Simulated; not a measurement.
Base system: C (space group R-3, No. 148; a = 6.357 Å, c = 3.873 Å (hexagonal axes); a hypothetical phase, not in the database extracts checked).

(Cell as relaxed with PBE.)

Levels (PAW): PBE (420 eV, no SOC); PBEsol (420 eV, no spin-orbit coupling).

Each level relaxes its own structure.

```tsv
base	PBE	PBEsol
volume per atom	5.65 Å³	5.54 Å³
lattice parameter a	635.7 pm	631.8 pm
band gap	3.43 eV	3.33 eV
```

Perturbation: holes 2.0×10^21 cm⁻³, on a uniform background at fixed cell, with the atoms relaxed.

| quantity | PBE | PBEsol |
|---|---|---|
| shift of the gap caused by the change | -0.05 eV | -0.05 eV |
| Fermi level relative to the doped band's edge (positive inside the band; to 0.05 eV) | +0.50 eV | +0.55 eV |
| gap character | indirect, T → L | indirect, T → L |

The Fermi levels from the band edge differ by only one rounding step (0.05 eV), too little to tell the two levels apart; they agree on the shift of the gap caused by the change and gap character. Neither level is exact; PBEsol is the comparison here, not a measurement.

Carriers are added with a uniform compensating background; total energy and stress of such cells depend on the potential's zero and are not compared; many-body gap narrowing is missing at this level. Stability against distortions was not tested.
